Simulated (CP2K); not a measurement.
Relaxation of the atoms of Si₂SnO₆ (C2/c, 18 atoms in the cell) at several settings

```xyz
18
Lattice="6.5933 0.0000 0.0000 0.5430 6.5709 0.0000 -1.3152 -1.2110 5.0490" Properties=species:S:1:pos:R:3 pbc="T T T"
Si     1.3058     2.2176     1.3149
Si     4.5153     3.1423     3.7341
Si     4.1611     4.8467     1.2096
Si     1.6600     0.5132     3.8394
Sn     0.8702     5.5557     1.2623
Sn     4.9509    -0.1958     3.7868
O      2.4537     2.3492     0.1817
O      3.3674     3.0108     4.8673
O      3.9355     3.7135     2.3428
O      1.8856     1.6464     2.7062
O      0.5785     3.6232     1.5278
O      5.2426     1.7367     3.5212
O      2.8202     5.6873     0.9967
O      3.0009    -0.3273     4.0523
O      0.4187    -0.4472     3.2613
O      5.4024     5.8071     1.7877
O      5.5747     4.3003     4.3122
O      0.2464     1.0596     0.7368
```

Base: LDA (Pade form), GPW, DZVP-MOLOPT-SR-GTH basis, GTH-PADE potentials (GTH_POTENTIALS) (CP2K). Its settings: CUTOFF = 450 Ry; REL_CUTOFF = 60 Ry; SMEAR/METHOD = GAUSSIAN; SIGMA = 0.05 eV; KPOINTS/SCHEME = MONKHORST-PACK 5 5 6; GAMMA_CENTERED = T; XC_FUNCTIONAL = PADE; Si/BASIS_SET = DZVP-MOLOPT-SR-GTH; Si/POTENTIAL = GTH-PADE-q4; Sn/BASIS_SET = DZVP-MOLOPT-SR-GTH; Sn/POTENTIAL = GTH-PADE-q4; O/BASIS_SET = DZVP-MOLOPT-SR-GTH; O/POTENTIAL = GTH-PADE-q6; METHOD = GPW; EPS_DEFAULT = 1e-10; NGRIDS = 4; SCF_GUESS = ATOMIC; EPS_SCF = 1e-06; MAX_SCF = 100; ADDED_MOS = 16. Starting volume 12.15 Å³ per atom.

Each line gives the change from the base single point and the result:

- atoms moved at random; EPS_SCF: 1e-06 → 1e-07; EXTRAPOLATION: default → USE_GUESS; MAX_FORCE: default → 0.0019; RMS_FORCE: default → 0.0013: pressure -3.47 GPa; largest force (vector length) 0.021 eV/Å; relaxation steps 17; free energy against the base single point -1.2 meV/atom.
- atoms moved at random; EPS_SCF: 1e-06 → 0.001; EXTRAPOLATION: default → USE_GUESS; MAX_FORCE: default → 0.00058; RMS_FORCE: default → 0.00039: pressure -3.47 GPa; largest force (vector length) 0.019 eV/Å; relaxation steps 17; free energy against the base single point -7.7 meV/atom. This energy is not converged, because of the loose EPS_SCF: both runs end in nearly the same structure, so the gap to the -1.2 meV/atom above is an SCF error, not a more stable geometry.

The starting cell comes from a database of computed structures (which also holds hypothetical and non-ambient phases and stackings), without a prior relaxation at this level. Values carry the incompleteness of an atom-centred basis.
